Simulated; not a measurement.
Spacing of the highest filled and lowest empty level at the zone centre in eight small model glasses of hand-chosen composition and density, fast-quenched (anions pushed apart in CHGNet runs), each at its PBE geometry, by PBE and by r2SCAN (plane waves, PAW). The cells are the first eight to finish that balance their formal charges, show no moments and no lower geometry on charging where those were tested, and have a gap at both levels; defect levels can set the spacings.

```json
[
 {"cell": "B40C8H12", "quench by": "CHGNet", "pressure (GPa)": "-3.8", "levels at the gap": "spread", "PBE (eV)": "0.36", "experiment, tabulated (eV)": "-"},
 {"cell": "Hf14O34La4", "quench by": "CHGNet", "pressure (GPa)": "-0.1", "levels at the gap": "spread", "PBE (eV)": "3.92", "experiment, tabulated (eV)": "-"},
 {"cell": "Hf18O35F2", "quench by": "CHGNet", "pressure (GPa)": "2.1", "levels at the gap": "localised at the filled edge", "PBE (eV)": "3.99", "experiment, tabulated (eV)": "-"},
 {"cell": "Si24O49Cu2", "quench by": "CHGNet", "pressure (GPa)": "1.3", "levels at the gap": "localised at the filled edge", "PBE (eV)": "1.81", "experiment, tabulated (eV)": "-"},
 {"cell": "Zr20O42Ti", "quench by": "CHGNet", "pressure (GPa)": "0.9", "levels at the gap": "localised at the empty edge", "PBE (eV)": "3.44", "experiment, tabulated (eV)": "-"},
 {"cell": "Hf18O37H2", "quench by": "CHGNet", "pressure (GPa)": "0.0", "levels at the gap": "localised at the filled edge", "PBE (eV)": "3.90", "experiment, tabulated (eV)": "-"},
 {"cell": "Si24O18C12N12H6", "quench by": "CHGNet", "pressure (GPa)": "-0.8", "levels at the gap": "spread", "PBE (eV)": "0.74", "experiment, tabulated (eV)": "-"},
 {"cell": "B40C8H24", "quench by": "CHGNet", "pressure (GPa)": "-1.5", "levels at the gap": "spread", "PBE (eV)": "0.76", "experiment, tabulated (eV)": "-"}
]
```

**Question.** What does r2SCAN give, and how does it move these values against PBE?

**Answer.** B40C8H12 0.47, Hf14O34La4 4.39, Hf18O35F2 4.45, Si24O49Cu2 2.16, Zr20O42Ti 3.83, Hf18O37H2 4.35, Si24O18C12N12H6 0.86, B40C8H24 0.88 eV. It raises them by +0.10 to +0.47 eV, +0.31 eV on average. A straight line through the eight gives r2SCAN = 1.10 × PBE +0.07 eV, with a scatter of 0.04 eV.
